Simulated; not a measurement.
The parent structure is Mg₂Ge in the anti-fluorite structure (space group Fm-3m, No. 225; a = 6.3671 Å).

All numbers come from r2SCAN (PAW; 500 eV plane waves; spin-orbit coupling left out).

For the base:

The density comes out as 3.12 g/cm³. The hole mass is 0.11, 0.34, 0.34 mₑ (at Γ).

It is then changed as follows: a hydrostatic pressure of 1.5 GPa.

Q: What does the calculation give for the density after the change?

A: The density increases by 0.08 g/cm³ (3.12 g/cm³ → 3.20 g/cm³).

Q: What does the calculation give for the mean gap deformation potential ΔEg/Δln V after the change?

A: The mean gap deformation potential ΔEg/Δln V amounts to +0.8 eV.

Q: Estimate the effect on the hole mass.

A: The hole mass (degenerate bands, along [100]) becomes 0.12, 0.34, 0.34 mₑ (at Γ) (base: 0.11, 0.34, 0.34 mₑ (at Γ)).

Load acts through the strain it causes; cell and atoms are relaxed under it. Effective masses come from finite differences of ±0.01 Å⁻¹. No phonon test of stability was made.
